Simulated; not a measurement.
ZnO (F-43m), PBEsol with spin-orbit coupling, rigid bands: Condition of this run: hydrostatic pressure 5 GPa (the target of the relaxation). band gap 0.61 eV, N_c = 1.30e18 cm⁻³ and N_v = 7.82e19 cm⁻³ at 300 K, conductivity masses of 0.146 mₑ (electrons) and 1.75 mₑ (holes). Take k_BT = 0.02585 eV.

Task: What built-in voltage has an abrupt junction with N_A = 1e17 and N_D = 1e17 cm⁻³, all dopants ionised?

Result: V_bi = E_g/e − (k_BT/e) ln(N_c N_v/(N_A N_D)) = 0.61 − 0.02585 × 9.23 = 0.37 V. It follows the computed gap one for one.

Task: What thermal injection velocity √(2k_BT/πm) limits a ballistic channel?

Result: 1.41e7 cm/s for electrons and 4.07e6 cm/s for holes, a ratio of √(m_h/m_e) = 3.46, for dilute carriers.

Task: Find the intrinsic carrier density and the intrinsic Fermi level.

Result: n_i = √(N_c N_v) exp(−E_g/2k_BT) = 1.01e19 × exp(−11.80) = 7.6e13 cm⁻³. The level lies (k_BT/2) ln(N_v/N_c) = 53 meV from mid-gap (positive towards the conduction band). Each 0.1 eV added to the gap lowers n_i by a factor of 6.9.

PBEsol puts the gap of ZnO far too low, so this built-in voltage is far too small and this n_i too high by many orders of magnitude for the real material. The injection velocities assume parabolic bands; masses take one relaxation time for all states.
